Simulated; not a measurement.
The reference is AgI in the rock salt structure (space group Fm-3m, No. 225; a = 6.158 Å; a model cell, its experimental status unchecked). Axes: x, y, z lie along the cube axes.

Level of theory: PBE (PAW, without spin-orbit coupling).

A first run, uniaxial strain ε_yy = +1.23 %, gives secant values C11 ≈ 45 GPa and C12 ≈ 26 GPa from its stress. A second run applies isotropic strain −0.70 %.

### Question
What does linear elasticity predict for the bulk modulus −ΔP/(ΔV/V₀) in the second run, and what does the run give?

### Answer
Linear elasticity: (C11 + 2 C12)/3 = 32 GPa. The run gives 37 GPa; any difference comes from nonlinear terms at these strains and numerical noise.

Whether these cells are dynamically stable was not tested. This is not the structure that AgI has at room temperature and ambient pressure.
